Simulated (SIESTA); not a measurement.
## Predicting one run from its neighbours: the energy of slabs against their depth, a (100) slab of CaO (cut from a parent of space group no. 225; 8 atoms in the cell)

```xyz
8
Lattice="3.4114 0.0000 0.0000 -3.4114 3.4114 0.0000 0.0000 0.0000 21.2366" Properties=species:S:1:pos:R:3 pbc="T T T"
Ca     0.0000     0.0000     9.4122
Ca    -1.7057     1.7057     7.0000
Ca     0.0000     0.0000    14.2366
Ca    -1.7057     1.7057    11.8244
O      0.0000     0.0000     7.0000
O     -1.7057     1.7057     9.4122
O      0.0000     0.0000    11.8244
O     -1.7057     1.7057    14.2366
```
(The smallest cell of the table.)

Level of theory: SIESTA 5.4.2 with GGA PBE, numerical atomic orbitals DZP, PseudoDojo PBE standard norm-conserving potentials (rewritten from UPF to PSML).

Base settings: XC.functional = GGA; XC.authors = PBE; potentials = PseudoDojo PBE standard; PAO.BasisSize = DZP; PAO.EnergyShift = 0.01 Ry; MeshCutoff = 350 Ry; kgrid.MonkhorstPack = 5 5 1; OccupationFunction = FD; ElectronicTemperature = 232.09 K; MaxSCFIterations = 150.

The starting cell has typed, rounded lattice constants, without a prior relaxation at this level. The slab is cut from that crystal, and its faces are unrelaxed. Its lattice was rescaled by up to half a per cent. Spin polarisation is off, though cut faces can carry moments; a gap of a slab can lie between surface states. Values carry the incompleteness of an atom-centred basis.

Deep slabs follow E = 2Aγ + N·e, so a straight line through E against N gives the surface energy without a separate bulk run; a round N·e is taken off to keep the numbers short. The area A is 11.638 Å².

```
atoms N  E − N·(-752.201 eV) (eV)
-------  ------------------------
8                          0.8474
12                         0.6322
16                         0.4201
20                              ?
24                        -0.0035
```

Fit the line to the 4 rows given and predict the withheld one.

Means: x̄ = 15.000, ȳ = 0.47405. Σ(x − x̄)(y − ȳ) = -7.440 and Σ(x − x̄)² = 140.0, so b = -0.05314 and a = ȳ − b·x̄ = 1.2712; γ = a/2A = 0.875 J/m² (unrelaxed) and e = -752.2541 eV per atom. The largest residual of the fitted rows is 0.0013. At x = 20 the line gives 0.2084 eV. The run gave 0.2077 eV, a miss of 0.0007 eV. The table is a window of a longer ladder. The rows were chosen because the form fits them, the withheld one included, so this shows the method and is no test of the form.

Left out of this page: 1 run of the series outside the window shown, repeating another row's setting, or not comparable.
